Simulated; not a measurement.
Consider Ti₂CS (space group P6_3/mmc, No. 194; a = 3.166 Å, c = 11.144 Å).

The values are results of DFT with PBEsol, PAW potentials and a 420 eV plane-wave cutoff, no spin-orbit coupling, not measurements.

One change was made to it. Results:

The volume per atom grows by 3.67 Å³, from 12.09 Å³ to 15.76 Å³; the c/a ratio shrinks by 0.082, from 3.520 to 3.438; the band gap stays zero.

Task: Name the change that was made.
(A) C → Ge
(B) C → Be
(C) C → Pb

Result: A, C → Ge. For comparison, the volume per atom in the other runs: C → Be gives 13.79 Å³; C → Pb gives 17.56 Å³.

Spin-orbit coupling, missing from the scalar runs, can matter with Pb. No phonon test of stability was made. As relaxed here, Ti2GeS, Ti2BeS and Ti2PbS are hypothetical phases, not in the database extracts checked. All final runs are without spin polarisation. Ti2PbS changed shape or symmetry markedly on relaxing and may have left the parent's structure type. Ti2PbS has a high density of states at the Fermi level and may be magnetic at this level. Ti2CS is a MAX phase and a metal, so its zero gap is genuine.
